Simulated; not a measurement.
**A computed series for Na2Te: pressure series**

The parent structure is Na2Te in the anti-fluorite structure (space group Fm-3m, No. 225; a = 7.2460 Å).

Cell and atoms are relaxed at each pressure.

Computed with PBEsol (PAW; 420 eV plane waves; no SOC).

```csv
pressure (GPa),volume per atom (Å³/atom)
-1,33.534
0,31.705
0.3,31.258
0.7,30.701
1.5,29.715
3,28.249
5,?
7.5,25.270
10,24.121
```

Question: Fit the third-order Birch–Murnaghan form P(V) = (3B₀/2)[(V₀/V)^(7/3) − (V₀/V)^(5/3)]·[1 + (3/4)(B₀′ − 4)((V₀/V)^(2/3) − 1)] (squares taken in P) to the rows shown and predict the withheld row.

Answer: Least squares on the printed values gives V₀ = 31.708 Å³/atom, B₀ = 20.2 GPa, B₀′ = 4.3; this predicts 26.725 Å³/atom, and the run gives 26.725 Å³/atom, in agreement.

Load acts through the strain it causes; cell and atoms are relaxed under it. No phonon test of stability was made. No other phases were tried under pressure.
